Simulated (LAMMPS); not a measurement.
System: a melt made from HgS (zinc blende), 4096 atoms, at 770 K and 0 GPa, brought to that temperature within a few picoseconds.

Computed with classical MD, pair style sw, file CdTeZnSeHgS0.sw, run in LAMMPS.

```json
{
  "state_found": "liquid",
  "density": "7.52 ± 0.01 g/cm³",
  "volume_per_atom": "25.70 ± 0.04 Å³",
  "enthalpy_per_atom": "-1.576 ± 0.002 eV",
  "first peak of g(r), Hg-S": "2.63 Å, height 5.7",
  "coordination number of Hg by S": "4.03 (counted to 3.42 Å)",
  "coordination number of S by Hg": "4.03 (counted to 3.42 Å)",
  "first peak of g(r), S-S": "3.07 Å, height 1.7",
  "coordination number of S by S": "2.32 (counted to 3.62 Å)",
  "most common S-Hg-S angle": "in the 3° bin centred on 109.5° (mean of all 106°)",
  "mean_frequency_of_the_velocity_spectrum": "5.3 THz",
  "cost": "about 11 core-minutes (a rough figure)"
}
```

Potential: file CdTeZnSeHgS0.sw of the LAMMPS distribution; its header cites Zhou, Ward, Martin, van Swol, Cruz-Campa, and D. Zubia, Phys. Rev. B, 88, 085309 (2013).

Caution: enthalpy drifts during the constant-pressure average: a transition or slow ageing; fluctuation values are void. Caution: at ambient pressure real HgS sublimes or decomposes before or as it melts, so this liquid is the model's. Caution: a run this short can hold a crystal over, or a liquid under, the potential's melting point.

States go by the mean squared displacement: a species diffuses where it passes 1.5 Å², still rises and gives D over 1e-6 cm²/s; a crystal has left its structure where atoms lie 0.35 Å off their sites on average or a cubic box changes its shape by 3 %.

Uncertainties are statistical and leave out the potential's own error.

```tsv
angle (°)	probability per degree, S-Hg-S
49.50	0.0000
52.50	0.0003
55.50	0.0018
58.50	0.0040
61.50	0.0060
64.50	0.0065
67.50	0.0065
70.50	0.0061
73.50	0.0067
76.50	0.0069
79.50	0.0075
82.50	0.0092
85.50	0.0102
88.50	0.0117
91.50	0.0124
94.50	0.0143
97.50	0.0160
100.5	0.0165
103.5	0.0171
106.5	0.0187
109.5	0.0189
112.5	0.0184
115.5	0.0170
118.5	0.0159
121.5	0.0136
124.5	0.0120
127.5	0.0095
130.5	0.0081
133.5	0.0066
136.5	0.0061
139.5	0.0050
142.5	0.0043
145.5	0.0034
148.5	0.0030
151.5	0.0026
154.5	0.0021
157.5	0.0017
160.5	0.0015
163.5	0.0015
166.5	0.0012
169.5	0.0010
172.5	0.0007
175.5	0.0004
178.5	0.0002
```
